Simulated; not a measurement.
Point defect N on the Te site in metastable zinc-blende MgTe

The numbers are results of PBE, PAW (plane waves to 420 eV), not measurements. The supercell holds 64 host sites (2×2×2 repeats of a cell of 8 atoms), with a 2×2×2 shifted k-point sampling for the final energies. Site at the start: the Te site. Charged cells carry a point-charge image correction with potential alignment at far atoms. Dielectric constants: PBE linear response of the host. Host gap at this level: 2.33 eV. A cell of this size leaves errors of a few tenths of an eV. PBE underestimates the host's gap, which shifts levels and can delocalise carriers. Spin–orbit coupling is left out, which matters for these heavy elements. Each state is the lowest found from its start.

Charges with a result: +1, 0, −1. Others weren't obtained, and one of them could lie lower, also by skipping a charge.

| charge | moment (μB) | largest move off a lattice site (Å) | image correction with alignment (eV) | above the lowest spin state (eV) |
|---|---|---|---|---|
| +1* | fractional | 0.76 | – | 0.00 |
| +1* | not spin-polarised | 0.76 | – | 0.00 |
| 0* | quenched | 0.76 | – | 0.00 |
| −1 | not spin-polarised | 0.75 | 0.35 | 0.00 |

* At this level the carrier isn't localised at the defect: at charge +1 holes occupy the valence band; at charge 0 holes occupy the valence band. Such a state is shallow or no state of the defect, and this cell gives it no level.

Starting moments that weren't kept: charge +1 began with 2 μB and ended with 1.2; charge 0 began with 1 μB and ended with 0.0.
